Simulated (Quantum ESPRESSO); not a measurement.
# Convergence series on Co3Si (P6_3/mmc, 8 atoms in the cell)

```xyz
8
Lattice="4.9765 0.0000 0.0000 -2.4882 4.3097 0.0000 0.0000 0.0000 3.9728" Properties=species:S:1:pos:R:3 pbc="T T T"
Co     0.0000     1.4436     2.9796
Co     2.4882     2.8662     0.9932
Co     3.7263     0.7218     0.9932
Co    -1.2381     3.5880     2.9796
Co     1.2381     3.5880     2.9796
Co     1.2502     0.7218     0.9932
Si     2.4882     1.4366     2.9796
Si     0.0000     2.8732     0.9932
```

Computed with PBEsol, PSlibrary ultrasoft (PBE) pseudopotentials (plane waves; Quantum ESPRESSO).

The starting cell comes from a database of computed structures (which also holds hypothetical and non-ambient phases and stackings), without a prior relaxation at this level. Spin polarisation is off, though this cobalt-rich compound is expected to be ferromagnetic: energies, forces and pressures are those of a non-magnetic state, not of the ground state. In the base run, with a pressure of about -14 GPa the cell is away from its equilibrium volume at this level.

Held fixed: ecutwfc = 50 Ry; ecutrho = 300 Ry; occupations = smearing; smearing = cold; degauss = 0.0036749 Ry; input_dft = pbesol; potentials = {Co: Co.pbe-n-rrkjus_psl.1.0.0.UPF, Si: Si.pbe-n-rrkjus_psl.1.0.0.UPF}; conv_thr = 1e-10 Ry; mixing_beta = 0.5.

ΔF is the free energy per atom less that of the last row (automatic 12 12 13 0 0 0).

The series runs over K_POINTS = automatic 1 1 1 0 0 0; automatic 2 2 2 0 0 0; automatic 3 3 3 0 0 0; automatic 4 4 4 0 0 0; automatic 4 4 5 0 0 0; automatic 5 5 6 0 0 0; automatic 6 6 7 0 0 0; automatic 7 7 8 0 0 0; automatic 9 9 9 0 0 0; automatic 10 10 11 0 0 0; automatic 12 12 13 0 0 0.

**Question.** From which setting on does the energy stay within 2 meV/atom of the last one?

**Answer.** From K_POINTS = automatic 5 5 6 0 0 0 on; the one before it is off by 3.3 meV/atom.

**Question.** From which setting on does the pressure stay within 0.5 GPa of the last one?

**Answer.** From K_POINTS = automatic 3 3 3 0 0 0 on; the one before it is off by 0.79 GPa. The value it settles on is -13.8 GPa at this level of theory and with the other settings as held.

```
K_POINTS                  ΔF (meV/atom)  pressure (GPa)  largest force (eV/Å)  k-points  plane waves
------------------------  -------------  --------------  --------------------  --------  -----------
automatic 1 1 1 0 0 0             406.9          -11.56                 0.248         1         3461
automatic 2 2 2 0 0 0             -34.6          -14.58                 0.260         4         3461
automatic 3 3 3 0 0 0              -4.9          -13.88                 0.132         6         3461
automatic 4 4 4 0 0 0               6.2          -13.65                 0.129        12         3461
automatic 4 4 5 0 0 0               3.3          -13.67                 0.228        12         3461
automatic 5 5 6 0 0 0             -0.59          -13.76                 0.242        20         3464
automatic 6 6 7 0 0 0             -1.46          -13.84                 0.228        28         3461
automatic 7 7 8 0 0 0              0.46          -13.79                 0.209        40         3461
automatic 9 9 9 0 0 0              0.17          -13.79                 0.227        60         3465
automatic 10 10 11 0 0 0          -0.45          -13.80                 0.229        84         3467
automatic 12 12 13 0 0 0           0.00          -13.79                 0.221       133         3463
```
